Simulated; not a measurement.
WO3, pressure series

Start from WO3 (space group P6/mmm, No. 191; a = 7.3895 Å, c = 3.7995 Å).

This is the hexagonal polymorph, not the monoclinic phase stable at room temperature. Cell and atoms are relaxed at each pressure within P6/mmm, which holds W at the centres of its octahedra and forbids the off-centring and tilts that can make WO3 softer.

The values are results of PBEsol, PAW, 420 eV (scalar-relativistic without spin-orbit coupling), not measurements.

```tsv
pressure (GPa)	volume per atom (Å³/atom)
-2	15.139
-1	15.055
0	14.973
0.3	14.949
0.7	?
3	14.737
5	14.588
7.5	14.410
10	14.240
```

**Question.** Fit the third-order Birch–Murnaghan form P(V) = (3B₀/2)[(V₀/V)^(7/3) − (V₀/V)^(5/3)]·[1 + (3/4)(B₀′ − 4)((V₀/V)^(2/3) − 1)] (squares taken in P) to the rows shown and predict the withheld row.

**Answer.** Least squares on the printed values gives V₀ = 14.973 Å³/atom, B₀ = 184 GPa, B₀′ = 3.1; this predicts 14.917 Å³/atom, and the run gives 14.918 Å³/atom, in agreement.

Load acts through the strain it causes; cell and atoms are relaxed under it. No phonon test of stability was made. No other phases were tried under pressure.
